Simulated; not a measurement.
Cell and atoms of liquid or glassy (it is in mid-quench) Nb$_{40}$O$_{100}$: The frame is taken from the quench, at a set temperature of 1667 K (mean kinetic temperature of the ramp that ends there 1719 K), run with the CHGNet potential and a short-range wall. O atoms were pushed apart under 1.9 Å during the dynamics, to hinder bonds among them. The volume is set by the preparation, not predicted. It is a model cell: composition and starting density were chosen by hand, and all elements were melted together. The stretch lasted under a few ps.

```
CELL_PARAMETERS angstrom
     12.71337     0.00000     0.00000
      0.00000    12.71337     0.00000
      0.00000     0.00000    12.71337
ATOMIC_POSITIONS crystal
  Nb 0.68350 0.69232 0.87231
  Nb 0.72204 0.29923 0.96678
  Nb 0.44685 0.64344 0.04450
  Nb 0.18906 0.10941 0.53489
  Nb 0.24943 0.95026 0.01462
  Nb 0.03782 0.95469 0.87976
  Nb 0.57457 0.15998 0.60781
  Nb 0.80002 0.10443 0.78659
  Nb 0.11893 0.17819 0.92144
  Nb 0.45343 0.16062 0.99551
  Nb 0.36220 0.43213 0.98990
  Nb 0.85650 0.74804 0.08424
  Nb 0.94976 0.41268 0.85018
  Nb 0.97727 0.22376 0.48138
  Nb 0.89648 0.76580 0.39859
  Nb 0.10671 0.51898 0.97186
  Nb 0.48322 0.87107 0.89497
  Nb 0.39603 0.68455 0.74427
  Nb 0.12381 0.75719 0.04195
  Nb 0.37326 0.34599 0.52841
  Nb 0.11545 0.18201 0.18523
  Nb 0.55957 0.42958 0.79398
  Nb 0.67253 0.74811 0.61470
  Nb 0.90616 0.86942 0.62726
  Nb 0.39177 0.36513 0.22243
  Nb 0.88979 0.43803 0.15536
  Nb 0.31477 0.20324 0.77440
  Nb 0.57372 0.13734 0.26013
  Nb 0.26614 0.63971 0.24748
  Nb 0.47644 0.91364 0.48135
  Nb 0.48632 0.61322 0.44842
  Nb 0.65362 0.42128 0.36123
  Nb 0.78267 0.94990 0.18188
  Nb 0.14088 0.50799 0.69885
  Nb 0.14550 0.41586 0.31147
  Nb 0.23724 0.86598 0.39856
  Nb 0.01885 0.99735 0.32604
  Nb 0.77326 0.36538 0.60626
  Nb 0.10646 0.61213 0.45866
  Nb 0.61615 0.71071 0.25994
  O  0.36922 0.61550 0.35586
  O  0.27830 0.77879 0.28625
  O  0.04502 0.39191 0.70667
  O  0.91424 0.08390 0.44631
  O  0.97200 0.64658 0.39747
  O  0.74591 0.14854 0.91126
  O  0.12876 0.56605 0.28802
  O  0.70355 0.20977 0.56368
  O  0.43396 0.13214 0.82548
  O  0.26055 0.68594 0.70070
  O  0.22375 0.30790 0.20802
  O  0.57614 0.21731 0.75522
  O  0.27663 0.21427 0.49165
  O  0.62780 0.85027 0.87093
  O  0.66851 0.86826 0.21150
  O  0.51706 0.76962 0.37098
  O  0.87224 0.32078 0.50899
  O  0.87001 0.45467 0.66687
  O  0.58736 0.84432 0.55280
  O  0.16493 0.88428 0.13216
  O  0.99927 0.86647 0.50073
  O  0.05780 0.16805 0.58232
  O  0.36756 0.28027 0.06984
  O  0.22716 0.29624 0.86511
  O  0.39261 0.93005 0.36182
  O  0.48676 0.00646 0.92841
  O  0.10266 0.01546 0.99898
  O  0.37510 0.30311 0.69691
  O  0.56450 0.72316 0.72260
  O  0.21109 0.07785 0.18062
  O  0.00495 0.86191 0.73164
  O  0.68571 0.05926 0.71135
  O  0.30258 0.69232 0.11011
  O  0.20588 0.52351 0.82426
  O  0.39856 0.84532 0.77836
  O  0.62776 0.40351 0.93449
  O  0.46092 0.48814 0.09610
  O  0.65541 0.56228 0.81815
  O  0.17545 0.02326 0.39249
  O  0.81195 0.37657 0.87180
  O  0.50038 0.42953 0.28700
  O  0.62180 0.63135 0.53820
  O  0.97691 0.42300 0.01368
  O  0.49395 0.03276 0.58486
  O  0.42974 0.37369 0.87692
  O  0.28987 0.39155 0.39980
  O  0.20933 0.88389 0.88366
  O  0.87838 0.93068 0.30129
  O  0.62847 0.39158 0.66758
  O  0.20340 0.42050 0.01456
  O  0.09583 0.43319 0.45299
  O  0.02094 0.38334 0.22578
  O  0.52359 0.08684 0.09581
  O  0.70895 0.71107 0.13080
  O  0.21008 0.15719 0.68068
  O  0.78030 0.79693 0.70818
  O  0.99537 0.54673 0.85979
  O  0.90173 0.99563 0.86880
  O  0.05638 0.61472 0.59867
  O  0.43192 0.67861 0.58333
  O  0.83717 0.68580 0.93415
  O  0.85759 0.57112 0.12419
  O  0.02066 0.27481 0.89960
  O  0.65072 0.27841 0.31360
  O  0.43613 0.20573 0.23618
  O  0.81949 0.23749 0.71749
  O  0.18402 0.74211 0.46917
  O  0.43195 0.69213 0.89187
  O  0.59560 0.58013 0.34077
  O  0.08915 0.85380 0.32554
  O  0.12789 0.68020 0.91898
  O  0.34197 0.82523 0.53305
  O  0.58407 0.68731 0.98683
  O  0.71424 0.07694 0.19010
  O  0.04249 0.21362 0.06524
  O  0.25858 0.99033 0.58505
  O  0.37445 0.86526 0.01607
  O  0.26461 0.48847 0.19349
  O  0.25541 0.46276 0.61858
  O  0.70761 0.43992 0.49525
  O  0.94486 0.76177 0.19367
  O  0.45797 0.52078 0.78115
  O  0.80195 0.34240 0.08888
  O  0.50110 0.69888 0.16443
  O  0.10862 0.62804 0.10139
  O  0.75184 0.68735 0.32679
  O  0.47001 0.45925 0.48124
  O  0.99743 0.82519 0.99806
  O  0.27957 0.10808 0.96094
  O  0.99109 0.03900 0.18766
  O  0.31883 0.57179 0.97902
  O  0.04183 0.19738 0.34556
  O  0.48706 0.25394 0.51416
  O  0.81485 0.79258 0.52591
  O  0.83616 0.90196 0.05505
  O  0.58120 0.23220 0.96301
  O  0.76783 0.44620 0.26625
  O  0.56433 0.04075 0.36157
  O  0.06536 0.09400 0.81351
  O  0.87862 0.00782 0.67206
```

Calculation: PBE, scalar-relativistic without spin-orbit coupling (plane waves to 420 eV, PAW). Sampling: the zone centre alone; Fermi-Dirac width 0.1 eV; no spin polarisation.

**Question.** What static pressure (without the ions' kinetic part) does the frame have on this sampling and cutoff?

**Answer.** -4.53 GPa

**Question.** Give the DFT forces beside those of the CHGNet potential, and the mean absolute difference of the components.

**Answer.** 
| atom | Fx | Fy | Fz | Fx CHGNet | Fy CHGNet | Fz CHGNet |
|---|---|---|---|---|---|---|
| Nb1 | 0.41 | 2.11 | 0.89 | 1.05 | 2.12 | 0.92 |
| Nb2 | -1.15 | -1.77 | -0.79 | -0.83 | -1.86 | -0.35 |
| Nb3 | -1.46 | 0.13 | -2.70 | -1.87 | -0.56 | -2.71 |
| Nb4 | 3.83 | -4.16 | 0.86 | 2.56 | -3.28 | 0.03 |
| Nb5 | 0.78 | 0.21 | -0.07 | 0.91 | 0.23 | -0.14 |
| Nb6 | -2.07 | -2.06 | -1.81 | -1.35 | -2.72 | -2.01 |
| Nb7 | 2.41 | 1.48 | 4.92 | 1.76 | 0.97 | 3.67 |
| Nb8 | -0.52 | -0.63 | -5.41 | 1.11 | -0.49 | -4.33 |
| Nb9 | 1.65 | 0.36 | 0.60 | 2.36 | 0.17 | 1.11 |
| Nb10 | 1.65 | -0.69 | -2.02 | 0.63 | -0.49 | -1.41 |
| Nb11 | -2.23 | -2.05 | -0.26 | -1.92 | -2.18 | -0.01 |
| Nb12 | -1.89 | -1.84 | -2.10 | -1.89 | -1.49 | -2.20 |
| Nb13 | 0.15 | -3.67 | -3.44 | 1.03 | -3.45 | -2.77 |
| Nb14 | -2.59 | -4.01 | -3.16 | -2.09 | -3.56 | -3.86 |
| Nb15 | -2.37 | 3.05 | -1.62 | -2.20 | 3.12 | -2.16 |
| Nb16 | 2.61 | 3.53 | 0.91 | 1.66 | 2.97 | 0.63 |
| Nb17 | -0.31 | -0.65 | -0.19 | -0.65 | -1.90 | 0.13 |
| Nb18 | -1.16 | 1.50 | -2.93 | -0.63 | 0.87 | -2.11 |
| Nb19 | -1.15 | 0.68 | -0.99 | -0.17 | 1.50 | -0.54 |
| Nb20 | -1.08 | 0.18 | -0.18 | -1.97 | 1.43 | -0.47 |
| Nb21 | 1.46 | -0.42 | 2.22 | 1.21 | 0.06 | 2.51 |
| Nb22 | 1.40 | -1.13 | -0.28 | 2.32 | -1.82 | 0.61 |
| Nb23 | -3.03 | -1.55 | 1.00 | -1.68 | -1.94 | 1.11 |
| Nb24 | 1.65 | 4.41 | 3.95 | 1.32 | 3.48 | 3.13 |
| Nb25 | -2.08 | -1.74 | -0.59 | -2.44 | -1.80 | -0.84 |
| Nb26 | -0.41 | 1.50 | 0.57 | 0.28 | 1.25 | 1.12 |
| Nb27 | -1.26 | 0.25 | 1.16 | -2.14 | 0.26 | 1.71 |
| Nb28 | 0.49 | 0.22 | -0.90 | 0.55 | 1.03 | -1.54 |
| Nb29 | 1.20 | -0.96 | -2.20 | -0.19 | -1.78 | -2.03 |
| Nb30 | -4.62 | -0.44 | 0.49 | -3.69 | 0.21 | 0.07 |
| Nb31 | -0.02 | 1.87 | 5.06 | 0.14 | 1.15 | 3.34 |
| Nb32 | 1.21 | 0.07 | -2.83 | 0.76 | 0.20 | -3.33 |
| Nb33 | -1.55 | 0.90 | 1.87 | -0.44 | 0.60 | 1.33 |
| Nb34 | 1.07 | -0.87 | -1.70 | 0.79 | -0.38 | -2.55 |
| Nb35 | 1.94 | -0.61 | -1.20 | 2.11 | -0.74 | -0.99 |
| Nb36 | 2.21 | 2.19 | 1.56 | 1.20 | 2.31 | 1.09 |
| Nb37 | -0.09 | -0.18 | 0.18 | -0.38 | -0.01 | 0.07 |
| Nb38 | 0.37 | -0.85 | 4.66 | 0.12 | -0.35 | 4.63 |
| Nb39 | -0.56 | 0.46 | 3.04 | 0.24 | -0.08 | 2.88 |
| Nb40 | 2.63 | 2.04 | 1.03 | 3.14 | 2.47 | 1.65 |
| O41 | -1.49 | -0.66 | -1.13 | -0.76 | -0.61 | -0.62 |
| O42 | -0.68 | 1.52 | 0.52 | -0.28 | 2.04 | 0.57 |
| O43 | 0.88 | 1.33 | 1.99 | 0.50 | 0.42 | 1.85 |
| O44 | 1.79 | 1.76 | -0.35 | 1.68 | 1.58 | -0.23 |
| O45 | 0.72 | -0.88 | 0.67 | 0.42 | -1.42 | 0.03 |
| O46 | 0.18 | 2.60 | 2.78 | -0.12 | 1.83 | 2.72 |
| O47 | 0.02 | 1.40 | 2.75 | -0.43 | 1.48 | 2.39 |
| O48 | -1.67 | -0.09 | -0.85 | -1.03 | -0.06 | -1.00 |
| O49 | -1.52 | 1.64 | 0.31 | -0.22 | 0.56 | 0.46 |
| O50 | 1.49 | -0.93 | 1.27 | 0.71 | -0.65 | 0.93 |
| O51 | -1.92 | -1.44 | 2.01 | -1.82 | -1.39 | 1.88 |
| O52 | -0.50 | 0.35 | -3.63 | -0.18 | 0.25 | -2.75 |
| O53 | 1.14 | 1.54 | 0.13 | 1.50 | 1.45 | -0.15 |
| O54 | 0.67 | -1.65 | 0.43 | 1.12 | -1.27 | 0.11 |
| O55 | 0.52 | 0.89 | 0.96 | -0.61 | -0.18 | 1.04 |
| O56 | 1.54 | -0.94 | -0.08 | 1.23 | -0.88 | 0.38 |
| O57 | 1.92 | -0.86 | -2.10 | 1.76 | -0.69 | -2.25 |
| O58 | -2.14 | -0.66 | 0.74 | -1.70 | -0.37 | 0.81 |
| O59 | 1.09 | 0.95 | -0.52 | 0.69 | 1.36 | -0.76 |
| O60 | 2.09 | -0.92 | -3.45 | 1.86 | -0.60 | -2.29 |
| O61 | -2.50 | -1.06 | -0.74 | -1.75 | -0.87 | -0.94 |
| O62 | -1.19 | 0.57 | 0.77 | -1.17 | 0.25 | 1.82 |
| O63 | 1.47 | 1.82 | -0.19 | 1.50 | 1.46 | -0.57 |
| O64 | -0.41 | -3.35 | -0.03 | -0.25 | -2.79 | -0.02 |
| O65 | -1.72 | 0.35 | 0.67 | -1.53 | 0.35 | 0.58 |
| O66 | 0.01 | 0.37 | 0.46 | 0.06 | 2.01 | 0.39 |
| O67 | -1.11 | 1.93 | -0.81 | -1.38 | 1.99 | -0.29 |
| O68 | 0.78 | 1.57 | -3.59 | 0.98 | 1.99 | -3.67 |
| O69 | 2.69 | -0.27 | 0.00 | 1.97 | -0.14 | 0.48 |
| O70 | -1.12 | 1.84 | -0.90 | -0.57 | 1.07 | -0.93 |
| O71 | 0.68 | -0.42 | 1.18 | 1.43 | -0.70 | 1.59 |
| O72 | 0.55 | 0.25 | 0.71 | -0.95 | -0.08 | 0.07 |
| O73 | 0.10 | -0.36 | 1.58 | 0.52 | 0.28 | 0.83 |
| O74 | -1.52 | -0.96 | 1.61 | -0.99 | -0.79 | 2.10 |
| O75 | 0.33 | -0.23 | -0.73 | 0.15 | -0.23 | -1.22 |
| O76 | 0.27 | 1.15 | -0.02 | -0.21 | 1.57 | 0.14 |
| O77 | -0.13 | 0.03 | -0.93 | 0.15 | -0.10 | -0.28 |
| O78 | 0.68 | -0.11 | 0.17 | 0.46 | -0.47 | -0.24 |
| O79 | -1.51 | -0.87 | -0.04 | -0.90 | -0.87 | 0.34 |
| O80 | -0.41 | -0.12 | 0.39 | -0.82 | -0.11 | 0.01 |
| O81 | -0.39 | -1.95 | -0.49 | 0.14 | -1.19 | -0.12 |
| O82 | 0.98 | 0.26 | -0.31 | 0.83 | -0.22 | -0.42 |
| O83 | 1.00 | 1.76 | -0.35 | 0.76 | 1.62 | -0.09 |
| O84 | 0.15 | -0.76 | -1.79 | -0.06 | -0.76 | -1.50 |
| O85 | 0.00 | -0.72 | 1.36 | 0.19 | -1.07 | 0.59 |
| O86 | 0.57 | -0.37 | -1.39 | 0.97 | -0.57 | -1.08 |
| O87 | -1.32 | 1.03 | 2.86 | -1.37 | 1.11 | 2.28 |
| O88 | -0.39 | -1.92 | 1.64 | -0.40 | -2.03 | 1.93 |
| O89 | -0.23 | 0.84 | 1.17 | -0.42 | 0.40 | 0.71 |
| O90 | -1.16 | 0.07 | -0.43 | -0.60 | -0.24 | -0.20 |
| O91 | -0.03 | 1.09 | -1.50 | -0.42 | 1.09 | -1.09 |
| O92 | -0.25 | 0.71 | 0.71 | -0.36 | 0.55 | 0.46 |
| O93 | -0.46 | 0.54 | 2.23 | -0.02 | 0.18 | 2.60 |
| O94 | 2.15 | 0.01 | -0.09 | 1.70 | 0.22 | -0.67 |
| O95 | 1.86 | 0.25 | 1.81 | 1.46 | 0.04 | 1.50 |
| O96 | 0.45 | -0.87 | 0.87 | 0.40 | -0.63 | 1.28 |
| O97 | 0.24 | 0.35 | -0.54 | 0.19 | 1.13 | -0.52 |
| O98 | 0.35 | -0.04 | 0.78 | -0.64 | 0.28 | 0.81 |
| O99 | 1.44 | -1.07 | -1.52 | 1.02 | -0.65 | -1.43 |
| O100 | 0.39 | -2.61 | -1.76 | 0.38 | -1.56 | -1.27 |
| O101 | -3.05 | 0.62 | 0.19 | -3.06 | 0.57 | -0.10 |
| O102 | 1.25 | -0.66 | -0.08 | 0.96 | 0.18 | -0.33 |
| O103 | -1.72 | 2.46 | -2.48 | -2.29 | 2.73 | -2.55 |
| O104 | -1.44 | -1.15 | 0.28 | -1.28 | -1.36 | 0.28 |
| O105 | 1.41 | 2.04 | 1.84 | 1.26 | 1.40 | 1.67 |
| O106 | 0.55 | -0.62 | 0.66 | 0.39 | -0.36 | 0.48 |
| O107 | -1.82 | -3.30 | -0.44 | -1.34 | -2.52 | -0.28 |
| O108 | -0.51 | 0.54 | 1.63 | -0.14 | 0.76 | 1.39 |
| O109 | -0.04 | -1.21 | -0.49 | -0.33 | -1.65 | -0.02 |
| O110 | -0.72 | 1.95 | 0.19 | -0.70 | 1.57 | 0.36 |
| O111 | 0.74 | -0.70 | 0.11 | 0.86 | -0.81 | -0.63 |
| O112 | 1.98 | 2.97 | -2.98 | 1.79 | 2.61 | -1.94 |
| O113 | 1.50 | -1.06 | -0.63 | 1.59 | -0.73 | -0.86 |
| O114 | -0.97 | 1.67 | 0.34 | -1.21 | 2.06 | 0.38 |
| O115 | 1.82 | -1.20 | 0.45 | 1.19 | -1.01 | -0.09 |
| O116 | -1.63 | 1.90 | -1.63 | -0.70 | 0.52 | -1.36 |
| O117 | -0.45 | 0.47 | 0.41 | -0.04 | 0.09 | 0.52 |
| O118 | 2.47 | -1.13 | 1.46 | 2.35 | -1.32 | 1.30 |
| O119 | -0.88 | -0.20 | -0.32 | -0.27 | -0.46 | -0.28 |
| O120 | -0.72 | 0.45 | -2.57 | -0.48 | 0.60 | -1.78 |
| O121 | -0.62 | -0.56 | 0.55 | 0.13 | -0.48 | 1.36 |
| O122 | -1.19 | 2.90 | -2.11 | -2.21 | 3.69 | -2.17 |
| O123 | -1.35 | -1.42 | -0.91 | -1.70 | -1.72 | -0.96 |
| O124 | -0.45 | 0.04 | 1.16 | -0.82 | 0.42 | 1.28 |
| O125 | -1.03 | -2.71 | 0.81 | -1.12 | -3.29 | 0.89 |
| O126 | 2.92 | 2.59 | 1.63 | 2.54 | 2.28 | 1.51 |
| O127 | -0.42 | 0.42 | 0.90 | -0.23 | 0.33 | 0.98 |
| O128 | 1.21 | -0.32 | -0.65 | 0.52 | 0.11 | -0.84 |
| O129 | -0.29 | -0.57 | 0.38 | 0.04 | -0.59 | 0.31 |
| O130 | 1.36 | 0.88 | 2.54 | 1.39 | 0.96 | 1.97 |
| O131 | 1.34 | -1.39 | -0.71 | 0.23 | -0.77 | -0.55 |
| O132 | 1.61 | 0.55 | -1.10 | 1.21 | 0.49 | -1.05 |
| O133 | -0.71 | 0.38 | 0.26 | -0.01 | -0.23 | 0.14 |
| O134 | -0.56 | -1.91 | -3.35 | -1.21 | -1.71 | -3.01 |
| O135 | -1.51 | -0.81 | 0.65 | -1.11 | -0.56 | -0.11 |
| O136 | -1.59 | -1.08 | 1.49 | -1.49 | -0.78 | 1.22 |
| O137 | -0.37 | -0.29 | 1.39 | -0.44 | -0.33 | 1.40 |
| O138 | -0.02 | 1.17 | -0.64 | -0.25 | 0.29 | 0.29 |
| O139 | 1.01 | -0.59 | 0.56 | 0.87 | -0.46 | 0.03 |
| O140 | -0.02 | -1.69 | -1.67 | -0.36 | -0.44 | -1.31 |
(forces in eV/Å)
Mean absolute difference 0.401 eV/Å against an r.m.s. DFT component of 1.55 eV/Å.
